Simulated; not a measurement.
Start from MgTe in the wurtzite structure (space group P6_3mc, No. 186; a = 4.561 Å, c = 7.413 Å). Axes: x lies along a and z along c of the hexagonal cell.

Level of theory: PBEsol (PAW; 420 eV plane waves; no spin-orbit coupling), earlier PAW set.

Base values:

| Quantity | Value |
|---|---|
| Electron mass | 0.15 mₑ along c, 0.17 mₑ across (at Γ) |
| Valence-band top at Γ | 0.00, -0.02, -0.02 eV |
| Band gap | 2.39 eV |
| Shortest interatomic distance | 5.267 bohr |

The change: a pure shear with ε_xz = ε_zx = 0.0070, atoms relaxed at fixed cell.

Question: What happens to the electron mass?

Answer: The electron mass changes from 0.15 mₑ along c, 0.17 mₑ across (at Γ) to 0.15 mₑ along z, 0.17 mₑ across (at Γ).

Question: What happens to the stress?

Answer: The stress (xx, yy, zz, yz, xz, xy; compression positive) amounts to (-0.01, 0.00, -0.01, 0.00, -0.14, 0.00) GPa.

Question: What does the calculation give for the valence-band top at Γ after the change?

Answer: The valence-band top at Γ (three highest levels, from the VBM) becomes 0.00, -0.04, -0.06 eV (base: 0.00, -0.02, -0.02 eV).

Question: Estimate the effect on the band gap.

Answer: The band gap drops by 0.02 eV (2.39 eV → 2.37 eV).

Question: Estimate the effect on the shortest interatomic distance.

Answer: The shortest interatomic distance stays essentially unchanged (5.267 bohr against 5.264 bohr).

With Te present, leaving out spin-orbit coupling can change the band edges. The cells carry an imposed strain or load. Masses are band curvatures over ±0.01 Å⁻¹ around the edge. No phonon test of stability was made.
